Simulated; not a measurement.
Input:

A slab with vacuum along the third vector:

```yaml
crystal:
  lattice:
    - [3.89494, 0.00000, 0.00000]
    - [0.00000, 5.50827, 0.00000]
    - [0.00000, 0.00000, 28.00000]
  atoms:
    - { symbol: Al, position: [0.50000, 0.55943, 0.30767] }
    - { symbol: P, position: [0.00000, 0.76158, 0.28498] }
    - { symbol: Al, position: [0.00000, 0.98290, 0.35788] }
    - { symbol: P, position: [0.50000, 0.23339, 0.36141] }
    - { symbol: Al, position: [0.50000, 0.48750, 0.43110] }
    - { symbol: P, position: [0.00000, 0.73976, 0.42970] }
    - { symbol: Al, position: [0.00000, 0.98525, 0.50000] }
    - { symbol: P, position: [0.50000, 0.23565, 0.50000] }
    - { symbol: Al, position: [0.50000, 0.48750, 0.56890] }
    - { symbol: P, position: [0.00000, 0.73976, 0.57030] }
    - { symbol: Al, position: [0.00000, 0.98290, 0.64212] }
    - { symbol: P, position: [0.50000, 0.23339, 0.63859] }
    - { symbol: Al, position: [0.50000, 0.55943, 0.69233] }
    - { symbol: P, position: [0.00000, 0.76158, 0.71502] }
```

Model: 14-atom slab, Al7P7, 11.7 Å thick at the start, 7x5x1 mesh, Fermi-Dirac 0.025 eV, dipole correction, single point; on the structure that PBE left under its start's symmetry; no spin, no spin-orbit, no U.

### Question
Give the surface energy (mean of both faces) at the level r2SCAN, at the PBE geometry run with an electronic-structure code.

### Answer
65 meV/Å²

### Question
Predict the ionisation potential (bulk valence edge below the top vacuum level) from r2SCAN, at the PBE geometry.

### Answer
5.94 eV

### Question
What is the computed electron affinity (the ionisation potential less the bulk band gap) (r2SCAN, at the PBE geometry)?

### Answer
3.98 eV
